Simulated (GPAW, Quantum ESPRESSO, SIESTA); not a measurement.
# RuO2 (P4_2/mnm, 6 atoms in the cell) computed with different codes at matched settings

Self-consistent single point.

```yaml
crystal:
  lattice:
    - [4.43274, 0.00000, 0.00000]
    - [0.00000, 4.43274, 0.00000]
    - [0.00000, 0.00000, 3.07680]
  atoms:
    - { symbol: Ru, position: [0.50000, 0.50000, 0.50000] }
    - { symbol: Ru, position: [0.00000, 0.00000, 0.00000] }
    - { symbol: O, position: [0.80544, 0.19456, 0.50000] }
    - { symbol: O, position: [0.19456, 0.80544, 0.50000] }
    - { symbol: O, position: [0.30544, 0.30544, 0.00000] }
    - { symbol: O, position: [0.69456, 0.69456, 0.00000] }
```

Shared settings, as Quantum ESPRESSO writes them: occupations = smearing; smearing = gauss; degauss = 0.0073499 Ry; K_POINTS = automatic 6 6 9 0 0 0. Potentials and cutoffs stand in the table.

```json
[
 {"code": "SIESTA", "model": "GGA PBE+U, numerical atomic orbitals DZP, PseudoDojo PBE standard norm-conserving potentials (rewritten from UPF to PSML)", "pressure (GPa)": "26.20", "largest force (eV/Å)": "1.054", "cutoff": "grid 350 Ry"},
 {"code": "Quantum ESPRESSO", "model": "PBE+U, GBRV 1.5 ultrasoft (PBE) pseudopotentials", "pressure (GPa)": "23.18", "largest force (eV/Å)": "1.239", "cutoff": "40 Ry"},
 {"code": "GPAW", "model": "PBE+U, GPAW PAW datasets PBE (gpaw-data 1.0.1)", "pressure (GPa)": "–", "largest force (eV/Å)": "1.239", "cutoff": "950 eV"}
]
```

Hubbard term: ortho-atomic; U Ru-4d 7 eV.

A dash marks a value that a program does not give, or that is left out as unsure.

Spin polarisation is off in all three runs, so the values belong to the non-magnetic state; magnetic states, which a large U tends to favour, were not tried. The U value is a test value, and with U on an open shell several self-consistent states can exist.

The spread over the programs that give each value: pressure within 3.02 GPa; largest force within 0.185 eV/Å.

SIESTA uses small atom-centred bases, whose incompleteness enters pressures, forces and empty levels differently from a plane-wave cutoff. The pressure of GPAW is left out: its cutoff lies under the one at which its stress was checked. The same U acts on different projectors in each program, which moves gaps, moments and pressures. In the force vectors, SIESTA (by 0.185) lies more than 0.08 eV/Å from the median of the plane-wave programs.

The starting cell comes from a database of computed structures (which also holds hypothetical and non-ambient phases and stackings), without a prior relaxation at this level. Its lattice was rescaled by a random factor within 2.5 % of one.

Left out of this page: unnamed code (on a method kept out of this collection).
